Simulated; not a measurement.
Seebeck coefficient (μV/K, mean over directions) of p-type KNbO3 (Pm-3m) against carrier density, r2SCAN with spin-orbit coupling, rigid bands. Computed gap 1.90 eV; densities at which minority carriers matter at this gap, or further valleys turn the trend, are left out. Conductivity mass 2.0 mₑ (harmonic mean over directions), N_v = 4.3e20 cm⁻³ at 300 K.

| hole density | 300 K | 500 K |
|---|---|---|
| 1e16 cm⁻³ | 1149 | 1200 |
| 1e17 cm⁻³ | 951 | (withheld) |
| 1e18 cm⁻³ | 752 | 803 |
| 3e18 cm⁻³ | 658 | 708 |
| 1e19 cm⁻³ | 554 | 605 |
| 3e19 cm⁻³ | (withheld) | 510 |
| 1e20 cm⁻³ | 357 | 406 |
| 3e20 cm⁻³ | 264 | (withheld) |
| 1e21 cm⁻³ | 166 | 210 |

What belongs in the gaps?


- 1e17 cm⁻³, 500 K: 1001
- 3e19 cm⁻³, 300 K: 460
- 3e20 cm⁻³, 500 K: 312

Rigid bands with a gap fixed in temperature, one relaxation time for all states, no polarons or phonon drag, and whether or not such doping can be reached.

KNbO3 (Pm-3m): a high-temperature phase held by its symmetry.
